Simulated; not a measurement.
GaAs: thickness series

Consider GaAs in the zinc blende structure (space group F-43m, No. 216).

```xyz
2
Lattice="0.0000 2.8328 2.8328 2.8328 0.0000 2.8328 2.8328 2.8328 0.0000" Properties=species:S:1:pos:R:3 pbc="T T T"
As     4.2492     4.2492     4.2492
Ga     0.0000     0.0000     0.0000
```

Cartesian axes are those of the cell as printed.

Free-standing slabs (2 atom(s) a layer) normal to [110] with 15 Å of vacuum; in-plane cell held at bulk, atoms relaxed within the starting symmetry. With an odd number of layers, a mirror plane keeps the middle layer flat, so the single layer could not buckle.

Method: r2SCAN (plane waves to 500 eV, PAW, no SOC), earlier PAW set.

### Question
Only one of these has no band gap. Which?
(A) 2 layers
(B) 5 layers
(C) 1 layer
(D) 3 layers
(E) 7 layers

### Answer
C, 1 layer. Computed: 7 layers: 1.07 eV; 5 layers: 1.07 eV; 1 layer: zero; 3 layers: 0.52 eV; 2 layers: 1.91 eV

Whether these cells are dynamically stable was not tested. All final runs are without spin polarisation. A zero or small gap of GaAs can be the functional's error rather than a property of the material.

The program is an electronic-structure code.
